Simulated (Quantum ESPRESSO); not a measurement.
Worked example: self-consistent single point of InAs (R3m, 2 atoms in the cell) in Quantum ESPRESSO.

Computed with LDA (PW92), PseudoDojo standard norm-conserving (LDA) pseudopotentials (plane waves; Quantum ESPRESSO).

```
InAs
1.0
    2.13611    -1.23328     3.48825
    0.00000     2.46656     3.48825
   -2.13611    -1.23328     3.48825
In As
1 1
Direct
  0.00478   0.00478   0.00478
  0.25000   0.25000   0.25000
```

Reference input (self-consistent single point, DFT, LDA (PW92), plane waves, PseudoDojo standard norm-conserving (LDA) pseudopotentials): ecutwfc = 80 Ry; occupations = smearing; smearing = fd; degauss = 0.0036749 Ry; potentials = {In: In.upf, As: As.upf}; K_POINTS = automatic 5 5 5 0 0 0; conv_thr = 1e-09 Ry; mixing_beta = 0.7. This run's input differs from it in these lines:

```diff
@@ -17,4 +17,4 @@
    occupations = 'smearing',
-   smearing = 'fd',
-   degauss = 0.0036749,
+   smearing = 'gauss',
+   degauss = 0.00147,
 /
@@ -31,3 +31,3 @@
 K_POINTS {automatic}
-5 5 5  0 0 0
+8 8 8  0 0 0
```

Output (repeated stretches shortened):

```
     Self-consistent Calculation

     iteration #  1     ecut=    80.00 Ry     beta= 0.70

---- Real-time Memory Report at c_bands before calling an iterative solver
           141 MiB given to the printing process from OS
           109 MiB allocation reported by mallinfo(arena+hblkhd)
------------------

     Threshold (ethr) on eigenvalues was too large:
     Diagonalizing with lowered threshold

---- Real-time Memory Report at c_bands before calling an iterative solver
           146 MiB given to the printing process from OS
           113 MiB allocation reported by mallinfo(arena+hblkhd)
------------------

   [... lines left out ...]

---- Real-time Memory Report at c_bands before calling an iterative solver
           158 MiB given to the printing process from OS
           125 MiB allocation reported by mallinfo(arena+hblkhd)
------------------

     total energy              =    -344.47587401 Ry
     estimated scf accuracy    <          3.9E-09 Ry

     iteration #  8     ecut=    80.00 Ry     beta= 0.70

---- Real-time Memory Report at c_bands before calling an iterative solver
           158 MiB given to the printing process from OS
           126 MiB allocation reported by mallinfo(arena+hblkhd)
------------------
     End of self-consistent calculation

     the Fermi energy is     7.8756 ev

!    total energy              =    -344.47587402 Ry
     estimated scf accuracy    <          5.1E-10 Ry
     smearing contrib. (-TS)   =      -0.00000324 Ry
     internal energy E=F+TS    =    -344.47587078 Ry

     convergence has been achieved in   8 iterations

     Forces acting on atoms (cartesian axes, Ry/au):

     atom    1 type  1   force =     0.00000000    0.00000000   -0.01586825
     atom    2 type  2   force =     0.00000000    0.00000000    0.01586825

     Total force =     0.022441     Total SCF correction =     0.000069

          total   stress  (Ry/bohr**3)                   (kbar)     P=       -5.78
  -0.00008619  -0.00000000  -0.00000000          -12.68       -0.00       -0.00
  -0.00000000  -0.00008619  -0.00000000           -0.00      -12.68       -0.00
  -0.00000000  -0.00000000   0.00005446           -0.00       -0.00        8.01

   JOB DONE.
```

The run converged in 8 iterations. Against the reference run the free energy goes down by 23.1 meV/atom, the pressure goes from -0.40 to -0.58 GPa and the largest force hardly changes (0.399 to 0.408 eV/Å).

The starting cell has typed, rounded lattice constants, without a prior relaxation at this level. Its lattice was rescaled by up to half a per cent. One atom was moved a little off its site on purpose. The run gives no clean gap (levels at the Fermi energy touch, overlap or are partly filled at this smearing), which alone does not show that the compound is a metal.

Cost on one core of a shared machine: roughly 40 s.
